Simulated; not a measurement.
The parent structure is a 12-atom supercell of Pd in the fcc (Cu type) structure (space group Fm-3m, No. 225; a = 3.911 Å) at its relaxed geometry.

Method: DFT with r2SCAN, PAW potentials and a 500 eV plane-wave cutoff, scalar-relativistic without spin-orbit coupling, earlier PAW set.

Base values:

| Quantity | Value |
|---|---|
| Pressure | 0.1 GPa |
| Mean distance from the defect site to its nearest host atoms | 2.77 Å |

Now apply this change: one Pd atom is replaced by Ni, atoms relaxed at fixed cell, starting from a slightly rattled geometry.

**Question.** How does this affect the pressure, largest displacement of a host atom from its site in the perfect cell and mean distance from the defect site to its nearest host atoms?

**Answer.** The pressure shrinks by 2.6 GPa, from 0.1 GPa to -2.5 GPa; the largest displacement of a host atom from its site in the perfect cell is 0.04 Å; the mean distance from the defect site to its nearest host atoms shrinks by 0.03 Å (2.77 Å → 2.74 Å).

Other magnetic orders, which the real material may have, were not ruled out. In so small a cell the defect repeats every few ångströms: this is an ordered compound, not a dilute defect. Spin-polarised in the final run: Ni on a Pd site; the other runs are not. Pd has a high density of states at the Fermi level and may be magnetic at this level. The defect cell is spin-polarised and ends with 5.4 μB, a fractional moment that hangs on the mesh and smearing.
